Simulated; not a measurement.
**The (111) surface of fluorite-type NiSi2 in its 1x1 cell (cut with top plane Si, bottom plane Si)**

Method: PBE (plane waves to 420 eV, PAW).

Slab: 9 atoms, Ni3Si6, 7.9 Å thick at the start (thin: gaps and levels are the slab's own); k 8x8x1, smearing 0.1 eV, dipole-corrected; all atoms relaxed; symmetry of the start imposed; no spin (magnetic order not tried), no spin-orbit, no U.

The work function of the top face is 4.56 eV and the energy released by relaxation is 0.094 eV. The cost is very roughly 70 core-seconds.
